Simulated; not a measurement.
Base system: BN (space group P6_3/mmc, No. 194; a = 2.5064 Å, c = 6.6147 Å; layered, stacked along the Cartesian z axis). Axes: x lies along a and z along c of the hexagonal cell.

All numbers come from PBE-D3(BJ), PAW, 420 eV (no spin-orbit coupling).

For the base:

```
Property              Result
-------------------  -------
Smallest direct gap  4.64 eV
```

Modification: uniaxial strain ε_xx = −1.20 %, all other strain components held at zero; the atoms relax in the strained cell.

Problem. What happens to the electron mass, energy relative to the base, stress and smallest direct gap?

Solution. The electron mass comes out as 2.2 mₑ along x, 0.26 mₑ along y, 3.0 mₑ along z (at M); the energy increases by 3.6 meV/atom; the stress (xx, yy, zz, yz, xz, xy; compression positive) amounts to (10.89, 2.50, -0.04, 0.00, 0.00, 0.00) GPa; the smallest direct gap goes up by 0.046 eV (4.64 eV → 4.68 eV).

Effective masses come from finite differences of ±0.01 Å⁻¹. Whether these cells are dynamically stable was not tested.
